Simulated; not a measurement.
For OsSi (Pm-3m), PBEsol, DFPT electron-phonon coupling, linearised Boltzmann equation gives a transport coupling λ_tr = 0.157 and a Drude plasma energy ħω_p = 5.91 eV.

Estimate the resistivity at 300 K from the high-temperature formula ρ = 2π λ_tr k_B T / (ħ ε₀ ω_p²), and say how the full Boltzmann solution compares.

The scattering rate is 1/τ = 2π λ_tr k_B T/ħ = 3.87e13 s⁻¹ and ω_p = 8.98e15 s⁻¹, so ρ ≈ 5.43 μΩ·cm. The Boltzmann solution gives 4.69 μΩ·cm, 0.86 times the estimate; it lies lower because k_BT is not large against the phonon energies and the solution lets the distribution adjust.

A metal at this level (no band gap). Only scattering by harmonic phonons is included (no impurities, grain boundaries, electron-electron scattering or thermal expansion). Spin-orbit coupling is left out, which matters with elements this heavy. Halving the electron mesh (28x28x28) moves the resistivity by up to 3 % at 300 K, the coupling by up to 6 %. Smearing 0.20 eV; phonons on a 5x5x5 q mesh, which this run doesn't test.

Computed structure, not matched to a measured one here, so possibly hypothetical: OsSi (Pm-3m).
